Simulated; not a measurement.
Starting structure for Ti on the 1x1 (111) surface of fcc Pt, one in a 2x2 cell, started at the site 'hollow Pt-Pt-Pt over Pt at depth 2.3 Å'.

```xyz
17
Lattice="5.6144 0.0000 0.0000 -2.8072 4.8622 0.0000 0.0000 0.0000 26.0000" Properties=species:S:1:pos:R:3 pbc="T T T"
Pt     0.0000     1.6207     9.5649
Pt    -1.4036     4.0519     9.5649
Pt     2.8072     1.6207     9.5649
Pt     1.4036     4.0519     9.5649
Pt     1.4036     0.8104    11.8668
Pt     0.0000     3.2415    11.8668
Pt     4.2108     0.8104    11.8668
Pt     2.8072     3.2415    11.8668
Pt     0.0000     0.0000    14.1332
Pt    -1.4036     2.4311    14.1332
Pt     2.8072     0.0000    14.1332
Pt     1.4036     2.4311    14.1332
Pt     0.0000     1.6207    16.4351
Pt    -1.4036     4.0519    16.4351
Pt     2.8072     1.6207    16.4351
Pt     1.4036     4.0519    16.4351
Ti     1.4036     2.4311    19.0151
```

The numbers are results of PBE (plane waves to 420 eV, PAW), not measurements.

Slab: 17 atoms, 6.9 Å thick at the start under the adsorbate (thin: gaps and levels are the slab's own); k 6x6x1, smearing 0.1 eV, dipole-corrected; 8 atoms held, the rest relaxed; symmetry of the start imposed; spin-polarised, no spin-orbit, no U, no dispersion correction. Held atoms (counted from 1): 1, 2, 3, 4, 5, 6, 7, 8.

Which atoms move most when this structure relaxes, how far, and what energy is gained?

the energy falls by 2.76 eV. The run ends with a moment of 0.0 μB a cell. At the end it is bonded to 3 Pt. In PBE it is, or lies within 0.03 eV of, the lowest of the starts that converged. Moves over a fifth of the largest (Å, atoms counted from 1):

| atom | Δx | Δy | Δz |
|---|---|---|---|
| Ti17 | 0.00 | 0.00 | -0.85 |

Path of the relaxation:

```tsv
step	E − E_final (eV)	largest force component (eV/Å)
1	2.757	3.007
2	1.954	3.444
3	1.089	3.600
4	0.333	2.606
5	0.041	0.514
7	0.000	0.022
```
